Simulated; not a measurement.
**Quick settings and what they miss: Y (P1, 4 atoms in the cell)**

Self-consistent single point.

```
CELL_PARAMETERS angstrom
      3.62122     0.00000     0.00000
     -1.81061     3.13607     0.00000
      0.00000     0.00000    11.65131
ATOMIC_POSITIONS crystal
  Y  0.00169 0.99737 0.99920
  Y  0.99830 0.00029 0.49984
  Y  0.32749 0.66190 0.25116
  Y  0.67251 0.34043 0.74980
```

Method of the run: PBE (plane waves, PAW).

Base settings: basis.ecutwfc = 420 eV; kpoints.mp_grid.grid = 7 7 2; hamiltonian.xc = pbe; hamiltonian.pseudopotentials = {kind: paw} (the program's default PAW files); scf.occupations.method = methfessel_paxton; scf.occupations.width = 0.1 eV.

Tight run (finer mesh or higher cutoff; not a proven limit): basis.ecutwfc: 420 eV → 590 eV; kpoints.mp_grid.grid: 7 7 2 → 10 10 3; scf.convergence.dr2_threshold: default (1e-07 eV) → 1e-09 eV. It gave Fermi level (on the code's own zero) 9.30 eV; pressure -0.79 GPa; largest force (vector length) 0.065 eV/Å.

Quick runs, as changes from the base:
- A: the base itself
- B: basis.ecutwfc: 420 eV → 250 eV; kpoints.mp_grid.grid: 7 7 2 → 6 6 6
- C: basis.ecutwfc: 420 eV → 335 eV; kpoints.mp_grid.grid: 7 7 2 → 2 2 2; hamiltonian.xc: pbe → lda; kpoints.mp_grid.shift: default → 0.5 0.5 0.5 [LDA (PW92)]
- D: basis.ecutwfc: 420 eV → 250 eV; kpoints.mp_grid.grid: 7 7 2 → 1 1 1; scf.convergence.dr2_threshold: default (1e-07 eV) → 0.001 eV
- E: basis.ecutwfc: 420 eV → 250 eV; kpoints.mp_grid.grid: 7 7 2 → 3 3 3; hamiltonian.xc: pbe → lda; scf.convergence.dr2_threshold: default (1e-07 eV) → 0.0001 eV [LDA (PW92)]

Energies are extrapolated to zero smearing width, which holds to low order in the width alone.

Dashes: energy of C, E, another energy zero.

† marks runs with another functional, U, potentials or spin treatment: their distance from the tight run is not a convergence error alone.

The count of work is k-points × plane waves × bands × iterations; it is no time. 

Pressures in the table are the program's without its Pulay estimate, at a fixed set of plane waves; the tight run's value above holds the estimate.

The starting cell was generated: these elements placed on a structure prototype, without a prior relaxation; it need not be a known phase or ordering of this composition. Its atoms were displaced at random from the sites of space group no. 194.

```
run  energy less tight (meV/atom)  pressure less tight (GPa)  largest miss in a force vector (eV/Å)  count of work / tight
---  ----------------------------  -------------------------  -------------------------------------  ---------------------
A                            -3.1                       0.06                                  0.006                   0.19
B                            73.4                      -2.95                                  0.005                   0.18
C†                              –                      -0.47                                  0.373                  0.013
D                         -1355.0                      12.55                                  0.857                 0.0021
E†                              –                      -7.55                                  0.016                  0.016
```

Among the runs at the tight run's level, the energy misses run from 3.1 to 1355.0 meV/atom.

Left out of this page: 1 run of the series outside the window shown, repeating another row's setting, or not comparable.

Keys are those of the program.
